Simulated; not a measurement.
Input:

```xyz
2
Lattice="0.0000 3.2958 3.2958 3.2958 0.0000 3.2958 3.2958 3.2958 0.0000" Properties=species:S:1:pos:R:3 pbc="T T T"
In     0.0000     0.0000     0.0000
Sb     1.6479     1.6479     1.6479
```

All values below come from r2SCAN with spin-orbit coupling, rigid bands (plane waves, PAW). Condition of this run: hydrostatic pressure of -1.3 GPa (compression positive) (the target of the relaxation). Cell: cell and atoms relaxed with PBEsol, then loaded as said.

**Question.** Is this a good metal at this level?

**Answer.** No. No gap is resolved, and few carriers conduct, as in a semimetal or a zero-gap semiconductor. On a 12 × 12 × 12 k-mesh, which is coarse for so few carriers, N(E_F) is roughly 0.003 states/eV a cell at 300 K and the Drude plasma energy along the best axis is roughly 0.15 eV, tens of times under that of a simple or noble metal.
